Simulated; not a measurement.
Amorphous cells of 8 compositions: the gap between the highest filled and lowest empty level at the zone centre, by PBE and by a single point of HSE06 on the same geometry (PBE, scalar-relativistic without spin-orbit coupling (plane waves to 420 eV, PAW); exact exchange cut at the cells' faces). The networks come from melt-quench runs on the CHGNet potential at compositions and starting densities chosen by hand, with anions pushed apart in the CHGNet dynamics, and DFT then relaxed them. The cells are small and were quenched far faster than real films, so single cells scatter. Defect or tail levels can set these gaps. The rows are the first to finish with both values and no moments.

| cell | PBE gap x (eV) | HSE06 gap y (eV) |
|---|---|---|
| A (B38N32, 1.97 g/cm3) | 1.06 | 2.15 |
| B (Si51N54, 2.98 g/cm3) | 1.15 | 1.83 |
| C (Si30N36C3, 2.98 g/cm3) | 1.69 | 2.60 |
| D (Si30N34O9, 2.89 g/cm3) | 1.75 | 2.99 |
| E (Si30N38O3, 2.93 g/cm3) | 1.82 | 3.14 |
| F (Si27N40B4, 2.89 g/cm3) | 2.27 | withheld |
| G (B32N36Si3, 2.05 g/cm3) | 2.58 | 3.90 |
| H (Si24N32, 3.07 g/cm3) | 2.59 | 3.95 |

Fit a straight line through the 7 full rows and predict the withheld value for F (Si27N40B4, 2.89 g/cm3).

Means: x = 1.806, y = 2.937. Slope = Σ(Δx Δy) / Σ(Δx²) = 2.892 / 2.217 = 1.3; the r.m.s. residual is 0.162. Prediction: 2.937 + 1.3 × (2.27 − 1.806) = 3.54. The run gave 3.59, 0.05 above the line.
